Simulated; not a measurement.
**FeSbO4: magnetic orders**

The parent structure is FeSbO4 (space group Cmmm, No. 65; a = 6.4715 Å, b = 6.7186 Å, c = 3.1030 Å; ferromagnetic; a cell from a computed database, its experimental status unchecked).

Each order is relaxed in cell and atoms; arrows give the starting signs on the magnetic atoms.

The values are results of an electronic-structure code, PBEsol+U (U_eff on d states: Fe 5.30 eV), PAW, cutoff 420 eV, without spin-orbit coupling, not measurements.

Notes on the quantities. energy relative to the base: σ→0; to 0.01 eV only: unlike meshes or grids.

| variant | band gap | energy relative to the base | shortest interatomic distance |
|---|---|---|---|
| base | 1.10 eV | 0.00 eV/atom | 1.963 Å |
| non-magnetic | zero | +0.36 eV/atom | 1.927 Å |
| ↑↓ start, q = (1/2, 1/2, 0), 12 atoms | 1.30 eV | -3 meV/atom | 1.963 Å |
| ↑↓ start, q = (1/2, 1/2, 1/2), 12 atoms | 1.64 eV | -5 meV/atom | 1.966 Å |
| ↑↓ start, q = (0, 1/2, 1/2), 12 atoms | 1.66 eV | -8 meV/atom | 1.966 Å |
| ↑↓ start, q = (0, 0, 1/2), 12 atoms | 1.61 eV | -7 meV/atom | 1.966 Å |
| ↑↓ start, q = (0, 1/2, 0), 12 atoms | 1.29 eV | -4 meV/atom | 1.963 Å |

The magnetic state is the one reached from the starting moments; the real material's order can differ, and small cells can't hold many antiferromagnetic ones. Spin-orbit coupling, missing from the scalar runs, can matter with Sb. No phonon test of stability was made. Where the two band edges lie in opposite spin channels, the gap is a spin-flip gap. Spin-polarised in the final run: base, ↑↓ start, q = (1/2, 1/2, 0), 12 atoms, ↑↓ start, q = (1/2, 1/2, 1/2), 12 atoms, ↑↓ start, q = (0, 1/2, 1/2), 12 atoms, ↑↓ start, q = (0, 0, 1/2), 12 atoms and ↑↓ start, q = (0, 1/2, 0), 12 atoms; the other runs are not. The U values are a database's picks, fitted on other projectors than the ortho-atomic ones used here.
